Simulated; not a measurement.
For C11b WSi2, LDA (PAW) gives:

| Item | Result |
|---|---|
| lattice parameter a | 3.185 Å |
| lattice parameter c | 7.772 Å |
| bulk modulus | 238 GPa |
| cohesive energy | 7.36 eV/atom |
| formation enthalpy | -0.439 eV/atom |

What does r²SCAN-D4 (PAW) give for the same quantities?


- lattice constant a: 3.202 Å (rises by 0.5 %)
- lattice parameter c: 7.787 Å (goes up by 0.2 %)
- bulk modulus: 238 GPa (hardly moves)
- cohesive energy: 6.27 eV/atom (shrinks by 1.09 eV/atom)
- formation enthalpy: -0.353 eV/atom (moves by +0.086 eV/atom)

For comparison: lattice constant a 3.214 Å (measured, temperature not stated, no zero-point or thermal correction; as tabulated in Pavlosiuk et al. (2022), arXiv:2202.05362); lattice parameter c 7.831 Å (measured, temperature not stated, not corrected to a static lattice; as tabulated in Pavlosiuk et al. (2022), arXiv:2202.05362); formation enthalpy -0.283 ± 0.02 eV/atom (measured, 298 K, copied from a table, unchecked, not corrected to a static lattice; as tabulated in Wang et al. (2021), doi:10.1038/s41598-021-94550-5).

Changes are worked out from the printed values.

Unless a cell is named, each level is at its own relaxed cell (LDA 13.14, r²SCAN-D4 13.31 Å³/atom).

Levels without +SOC leave out spin–orbit coupling, which shifts energies and cells of such heavy elements.

The program's density-functional and Hartree–Fock values are scalar-relativistic unless marked +SOC, with PAW data made under PBE.
